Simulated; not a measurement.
Start of a relaxation of tetragonal HfO2 (1 1 0) on alpha cristobalite (0 0 1), 1 Sr on Hf sites and one O taken out at each interface, 2 anions of the cut taken off so that formal charges cancel (film strained to the substrate, faces as cut), prepared with a machine-learned potential:

```yaml
crystal:
  lattice:
    - [5.08305, 0.00000, -0.08405]
    - [0.00000, 5.08305, -0.04334]
    - [2.10374, -2.76741, 26.24070]
  atoms:
    - { symbol: Si, position: [0.10872, 0.21276, 0.17857] }
    - { symbol: Si, position: [0.66598, 0.68750, 0.04354] }
    - { symbol: Si, position: [0.62915, 0.23473, 0.11074] }
    - { symbol: Si, position: [0.16497, 0.75687, 0.24622] }
    - { symbol: O, position: [0.08701, 0.45884, 0.22291] }
    - { symbol: O, position: [0.32514, 0.27000, 0.13265] }
    - { symbol: O, position: [0.71908, 0.51279, 0.08861] }
    - { symbol: O, position: [0.82223, 0.17341, 0.15408] }
    - { symbol: O, position: [0.19553, 0.94013, 0.19925] }
    - { symbol: O, position: [0.65388, 0.99662, 0.06318] }
    - { symbol: Si, position: [0.04776, 0.37684, 0.45234] }
    - { symbol: Si, position: [0.64413, 0.85320, 0.31473] }
    - { symbol: Si, position: [0.56799, 0.39097, 0.38352] }
    - { symbol: Si, position: [0.08334, 0.91913, 0.52075] }
    - { symbol: O, position: [0.97442, 0.62652, 0.49590] }
    - { symbol: O, position: [0.28462, 0.46458, 0.41368] }
    - { symbol: O, position: [0.66699, 0.65010, 0.35730] }
    - { symbol: O, position: [0.78203, 0.31005, 0.42228] }
    - { symbol: O, position: [0.93623, 0.88300, 0.28711] }
    - { symbol: O, position: [0.14524, 0.10943, 0.47485] }
    - { symbol: O, position: [0.44470, 0.73983, 0.27173] }
    - { symbol: O, position: [0.53547, 0.14128, 0.34017] }
    - { symbol: Sr, position: [0.58165, 0.46521, 0.58588] }
    - { symbol: Hf, position: [0.09769, 0.99400, 0.62809] }
    - { symbol: O, position: [0.87228, 0.06897, 0.56301] }
    - { symbol: O, position: [0.32977, 0.87209, 0.55567] }
    - { symbol: Hf, position: [0.03377, 0.53978, 0.70310] }
    - { symbol: Hf, position: [0.52326, 0.11557, 0.72380] }
    - { symbol: O, position: [0.29485, 0.83816, 0.68548] }
    - { symbol: O, position: [0.33722, 0.29319, 0.65561] }
    - { symbol: O, position: [0.93974, 0.63852, 0.62925] }
    - { symbol: O, position: [0.82834, 0.20416, 0.67320] }
    - { symbol: Hf, position: [0.60414, 0.69670, 0.81272] }
    - { symbol: Hf, position: [0.06243, 0.26979, 0.81884] }
    - { symbol: O, position: [0.76612, 0.80710, 0.73689] }
    - { symbol: O, position: [0.79860, 0.36947, 0.76898] }
    - { symbol: O, position: [0.37756, 0.00644, 0.79654] }
    - { symbol: O, position: [0.29191, 0.44093, 0.75678] }
    - { symbol: Sr, position: [0.00639, 0.83452, 0.92246] }
    - { symbol: Hf, position: [0.48042, 0.35844, 0.92129] }
    - { symbol: O, position: [0.31254, 0.51669, 0.85916] }
    - { symbol: O, position: [0.89478, 0.93397, 0.83697] }
    - { symbol: O, position: [0.78630, 0.47352, 0.86977] }
    - { symbol: O, position: [0.61535, 0.57739, 0.98855] }
    - { symbol: O, position: [0.51578, 0.98108, 0.91998] }
    - { symbol: O, position: [0.12118, 0.37748, 0.95031] }
```

All values below come from PBE (plane waves to 420 eV, PAW). Spin–orbit coupling is left out; the runs are not spin-polarised. Its k-point mesh 5×5×1, Fermi–Dirac width 0.05 eV.

Held fixed: cell quantities a, b, gamma; free forces relaxed under 0.04 eV/Å.

### Question
What does it relax into, and how much energy is released?

### Answer
The energy falls by 5.034 eV, and the end has space group P1.

```yaml
crystal:
  lattice:
    - [5.08337, 0.00042, -0.06133]
    - [-0.00148, 5.08112, -0.14673]
    - [2.21297, -3.30479, 25.75951]
  atoms:
    - { symbol: Si, position: [0.28408, 0.15474, 0.16584] }
    - { symbol: Si, position: [0.85384, 0.54445, 0.02302] }
    - { symbol: Si, position: [0.81126, 0.09981, 0.09470] }
    - { symbol: Si, position: [0.26064, 0.71240, 0.23727] }
    - { symbol: O, position: [0.18747, 0.43279, 0.20221] }
    - { symbol: O, position: [0.54548, 0.21379, 0.12979] }
    - { symbol: O, position: [0.91993, 0.32396, 0.06015] }
    - { symbol: O, position: [0.04340, 0.03968, 0.13133] }
    - { symbol: O, position: [0.35911, 0.93308, 0.20142] }
    - { symbol: O, position: [0.73562, 0.82391, 0.05799] }
    - { symbol: Si, position: [0.17094, 0.41370, 0.45124] }
    - { symbol: Si, position: [0.73489, 0.76901, 0.30880] }
    - { symbol: Si, position: [0.70377, 0.32751, 0.38025] }
    - { symbol: Si, position: [0.10866, 0.97550, 0.52233] }
    - { symbol: O, position: [0.06829, 0.70976, 0.47897] }
    - { symbol: O, position: [0.43772, 0.44599, 0.41458] }
    - { symbol: O, position: [0.80753, 0.54450, 0.34397] }
    - { symbol: O, position: [0.93520, 0.27541, 0.41788] }
    - { symbol: O, position: [0.99836, 0.82778, 0.27340] }
    - { symbol: O, position: [0.24489, 0.22032, 0.49351] }
    - { symbol: O, position: [0.49761, 0.65756, 0.27317] }
    - { symbol: O, position: [0.63631, 0.04530, 0.34553] }
    - { symbol: Sr, position: [0.48513, 0.43969, 0.58970] }
    - { symbol: Hf, position: [0.98558, 0.01504, 0.63145] }
    - { symbol: O, position: [0.84665, 0.09853, 0.55721] }
    - { symbol: O, position: [0.29161, 0.90094, 0.56733] }
    - { symbol: Hf, position: [0.89876, 0.58543, 0.70895] }
    - { symbol: Hf, position: [0.39121, 0.16576, 0.72787] }
    - { symbol: O, position: [0.16871, 0.87120, 0.69080] }
    - { symbol: O, position: [0.20686, 0.32932, 0.66322] }
    - { symbol: O, position: [0.80521, 0.67555, 0.63465] }
    - { symbol: O, position: [0.69823, 0.24106, 0.67465] }
    - { symbol: Hf, position: [0.45196, 0.76729, 0.82061] }
    - { symbol: Hf, position: [0.92204, 0.32547, 0.82506] }
    - { symbol: O, position: [0.63670, 0.87075, 0.74557] }
    - { symbol: O, position: [0.65662, 0.42906, 0.77596] }
    - { symbol: O, position: [0.22114, 0.05526, 0.80042] }
    - { symbol: O, position: [0.15591, 0.49820, 0.76486] }
    - { symbol: Sr, position: [0.84600, 0.92567, 0.93358] }
    - { symbol: Hf, position: [0.36098, 0.43679, 0.92872] }
    - { symbol: O, position: [0.15783, 0.57347, 0.87071] }
    - { symbol: O, position: [0.73260, 0.01642, 0.84904] }
    - { symbol: O, position: [0.64640, 0.55611, 0.87964] }
    - { symbol: O, position: [0.64691, 0.41745, 0.98179] }
    - { symbol: O, position: [0.28887, 0.06854, 0.91904] }
    - { symbol: O, position: [0.10976, 0.62777, 0.98830] }
```
